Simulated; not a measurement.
Base system: Ga₂O₃ in the corundum structure (space group R-3c, No. 167; a = 5.058 Å, c = 13.624 Å (hexagonal axes)).

The values are results of PBE, PAW, 420 eV (no spin-orbit coupling), earlier PAW set, not measurements.

One change was made to it. Results:

The electron mass (principal values) becomes 0.24 mₑ (at Γ) (base: 0.21 mₑ (at Γ)); the smallest direct gap increases by 0.72 eV (2.64 eV → 3.36 eV); the lattice parameter a decreases by 0.096 Å, from 5.058 Å to 4.962 Å; the c/a ratio drops by 0.0213 (2.694 → 2.672).

Task: What was done to the base?
(A) pressure 15 GPa
(B) pressure 4.5 GPa
(C) pressure 30 GPa
(D) pressure 2.1 GPa

Result: A, pressure 15 GPa. For comparison, the electron mass in the other runs: pressure 2.1 GPa gives 0.21 mₑ (at Γ); pressure 30 GPa gives 0.27 mₑ (at Γ); pressure 4.5 GPa gives 0.22 mₑ (at Γ).

Load acts through the strain it causes; cell and atoms are relaxed under it. Masses are band curvatures over ±0.01 Å⁻¹ around the edge. One number stands for values within 4 % of each other. Stability against distortions was not tested. No other phases were tried under pressure.
